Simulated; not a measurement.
Start of a relaxation of rock-salt TaN (1 1 0) on zinc-blende GaSb (1 1 0) (film strained to the substrate, started from cuts of the bulks and a machine-learned relaxation; slabs Ga6Sb6 and N12Ta12, which can lie off the formulas), prepared with a machine-learned potential:

```xyz
36
Lattice="4.3930 0.0000 0.0010 4.3930 6.2126 -0.0097 -2.9232 -1.5948 23.8507" Properties=species:S:1:pos:R:3 pbc="T T T"
Ga     3.2959    -0.0078     3.2965
Ga     5.5105     3.1906     1.0758
Ga     3.2896     0.0018     7.7663
Ga     5.4916     3.0733     5.5627
Ga     3.3617     0.2102    12.2917
Ga     5.4648     3.1181     9.9576
Sb     3.3157     1.3840     0.9154
Sb     5.4924     4.6359     3.3374
Sb     3.2949     1.5160     5.5193
Sb     5.4838     4.6504     7.7513
Sb     3.2740     1.5664     9.9859
Sb     5.4946     4.7730    12.1441
N      2.4991     1.2310    14.8917
N      2.6192     4.3452    14.9810
N      0.4005    -0.3861    16.2523
N      4.8164     2.8404    16.3262
N      2.5475     4.2663    17.9535
N      2.5151     1.3221    18.0190
N      4.7753     2.7423    19.3693
N      0.3857    -0.2313    19.4897
N      2.5631     1.1421    21.1418
N      2.5621     4.4892    21.1759
N      0.3632    -0.3209    22.3747
N      0.3719     2.8606    22.5113
Ta     2.5912    -0.2827    16.3339
Ta     2.6148     2.7635    16.2742
Ta     0.2961     1.2279    14.8800
Ta     4.7966     4.3251    14.7537
Ta     2.5840     2.8331    19.6413
Ta     2.5730    -0.3451    19.4200
Ta     4.7449     4.4242    17.9809
Ta     0.3099     1.1886    17.8313
Ta    -1.8433    -0.2652    22.8663
Ta     2.5674     2.8259    22.5052
Ta     0.3650     1.3390    21.1297
Ta     4.7631     4.2864    21.0258
```

The numbers are results of PBE (plane waves to 420 eV, PAW), not measurements. Spin–orbit coupling is left out; the runs are not spin-polarised. Its k-point mesh 9×5×1, Fermi–Dirac width 0.05 eV.

Held fixed: cell quantities a, b, gamma; free forces relaxed under 0.04 eV/Å.

What does it relax into, and how much energy is released?

The energy falls by 1.313 eV, and the end has space group P1.

```xyz
36
Lattice="4.3927 0.0001 -0.0454 4.3930 6.2126 0.0036 -3.1749 -1.3661 23.7485" Properties=species:S:1:pos:R:3 pbc="T T T"
Ga     3.3494    -0.2760     3.3969
Ga     5.5148     3.1807     1.0345
Ga     3.4070    -0.3583     7.8269
Ga     5.5699     2.7595     5.5761
Ga     3.6101    -0.1134    12.3889
Ga     5.5679     2.7332     9.9322
Sb     3.3072     1.0367     1.0106
Sb     5.5442     4.3620     3.4021
Sb     3.3741     1.2170     5.6295
Sb     5.6021     4.3094     7.7640
Sb     3.3905     1.1862    10.0412
Sb     5.7156     4.2804    12.1050
N      2.1972     1.5140    14.6797
N      2.2786     4.7219    14.8384
N      0.1404    -0.0392    16.1185
N      4.5093     3.2397    16.2926
N      2.1652     4.6150    17.8056
N      2.2265     1.6907    17.8538
N      4.4981     3.0972    19.2324
N      0.2333     0.2388    19.3449
N      2.2825     1.5114    20.9204
N      2.2606     4.8951    21.0537
N      0.0976     0.0498    22.2565
N      0.1194     3.2840    22.3868
Ta     2.3455     0.0198    16.2051
Ta     2.3154     3.0747    16.0706
Ta     0.0035     1.5862    14.7386
Ta     4.4597     4.5999    14.6428
Ta     2.3107     3.2150    19.4697
Ta     2.4227     0.0070    19.3056
Ta     4.3639     4.8415    17.8617
Ta     0.0164     1.5522    17.6671
Ta    -2.0949     0.1559    22.7238
Ta     2.3294     3.1855    22.3219
Ta     0.0859     1.6673    21.0455
Ta     4.4478     4.7663    20.8021
```
